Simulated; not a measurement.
**How the smallest direct gap on the k points sampled of HfSiO4 (I4₁/amd, No. 141; start COD 9000852) moves with the method**

No measured value is used here.

```
level (code)           value (eV)  cell (Å³/atom)
---------------------  ----------  --------------
LDA                 5.80           10.50
PBE                 5.82           10.73
PBEsol              5.73           10.73
r²SCAN              6.39           10.73
r²SCAN+rVV10         [?]           10.72
HSE06               7.67           10.73
PBE0                8.45           10.73
r²SCAN0              [?]           10.73
```

Q: What belongs in the gaps?

A: 
- r²SCAN+rVV10, value (eV): 6.41
- r²SCAN0, value (eV): 8.86

Computed values are for a static lattice. Levels without +SOC have no spin–orbit coupling; where heavier elements are present it shifts gaps, mostly down, and can invert bands.  LDA, r²SCAN+rVV10: the relaxation could not lower the start's symmetry, so the cell can be a saddle point above a distorted one. Values are at the measured cell; LDA at the level's own relaxed cell; r²SCAN+rVV10 at the level's own relaxed cell. Cutoffs and k meshes differ between the levels. The program's density-functional and Hartree–Fock values are scalar-relativistic unless marked +SOC, with PAW data made under PBE.
